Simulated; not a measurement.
An input (PBEsol (PAW; 420 eV plane waves; no SOC)):

Input:
```yaml
crystal:
  lattice:
    - [0, 2.4761153688, 2.4761153688]
    - [2.4761153688, 0, 2.4761153688]
    - [2.4761153688, 2.4761153688, 0]
  atoms:
    - { symbol: O, position: [0, 0, 0], spin: 0.4 }
    - { symbol: Ni, position: [0.25, 0.25, 0.25], spin: 1.1 }
    - { symbol: Ni, position: [0.75, 0.75, 0.75], spin: 1.1 }
basis: { ecutwfc: 420, ecutrho_ratio: 4, xc_grid: 2, fft_grid_basis: typed }
kpoints: { mp_grid: { grid: [16, 16, 16] } }
hamiltonian:
  xc: pbesol
  dispersion: none
  pseudopotentials: { kind: paw }
magnetization: { spin_polarized: true }
scf: { occupations: { method: fermi_dirac, width: 0.05 } }
output: { forces: true, stress: true }
checkpoint: { write: state.ck, write_every: 1000 }
```

### Question
Which set-up lines will the program print for symmetry, k-points, plane waves at Γ and bands?

### Answer
Space group Fm-3m (ITA 225) with 48 operations, k-points 145 of 4096, 609 plane waves at Γ, 27 bands.

A substituted structure can be a hypothetical phase: it was relaxed in the symmetry of its start and not tested for stability. No Hubbard U is applied, and the spin state is the run's own (Ni2O ferromagnetic); the real compound may be an antiferromagnetic insulator.
